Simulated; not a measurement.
B on the Pd site (B_Pd) (fcc Pd host)

Level of theory: PBE, PAW (plane waves to 420 eV). Details: 32-site cell; 6×6×6 shifted k-points; start: the Pd site; not converged in cell size; the relaxation kept the symmetry of the starting site.

Neighbours after relaxation, in Å: of the B atom: Pd 2.71, Pd 2.71, Pd 2.71, Pd 2.71, Pd 2.71, Pd 2.71, Pd 2.71, Pd 2.71 (the shell may go on).

Formation energies E_f are those of the neutral cell. Chemical conditions: host crystal and elements as references (Δμ(Pd) = 0.00 eV, Δμ(B) = 0.00 eV; B taken from its element, since no compound that bounds it was computed at this level; only phases computed here count, gases as isolated molecules at 0 K). Reference phases: B: alpha boron, Pd: fcc Pd.

```
charge         moment (μB)  point group  largest move off a lattice site (Å)  E_f, host crystal and elements as references (eV)
------  ------------------  -----------  -----------------------------------  -------------------------------------------------
0       not spin-polarised           Oh                                 0.08                                               1.72
```

Point groups are those of the whole cell at tolerances of 0.03 and 0.1 Å ("near" where only the looser one holds); none is given for unsettled states.

All states together cost around 4 core-minutes (rough).
